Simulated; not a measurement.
# Response to strain in KNbO3

The reference is KNbO3 in the cubic perovskite structure (space group Pm-3m, No. 221).

```xyz
5
Lattice="3.9867 0.0000 0.0000 0.0000 3.9867 0.0000 0.0000 0.0000 3.9867" Properties=species:S:1:pos:R:3 pbc="T T T"
K      0.0000     0.0000     0.0000
Nb     1.9933     1.9933     1.9933
O      0.0000     1.9933     1.9933
O      1.9933     1.9933     0.0000
O      1.9933     0.0000     1.9933
```

Cartesian axes are those of the cell as printed.

Strains are applied to the cell and any free atomic positions relax; under stress the whole cell relaxes.

Method: PBEsol, no SOC, earlier PAW set.

Candidates:
(a) isotropic strain +1.92 %
(b) strain tensor (xx, yy, zz, yz, xz, xy) = (−0.68, +2.83, +1.93, −1.02, +0.26, +0.88) %
(c) uniaxial stress, 1 GPa tension along x

Notes on the quantities. energy relative to the base: free energy F.

**Question.** Order them by energy relative to the base, highest first.

**Answer.** (a) isotropic strain +1.92 % (+23 meV/atom), (b) strain tensor (xx, yy, zz, yz, xz, xy) = (−0.68, +2.83, +1.93, −1.02, +0.26, +0.88) % (+22 meV/atom), (c) uniaxial stress, 1 GPa tension along x (+0.1 meV/atom)

Stability under load was not tested beyond the relaxation. Many cubic perovskites are stable only at high temperature; tilts and polar distortions were not tested. This is not the structure that KNbO3 has at room temperature and ambient pressure.
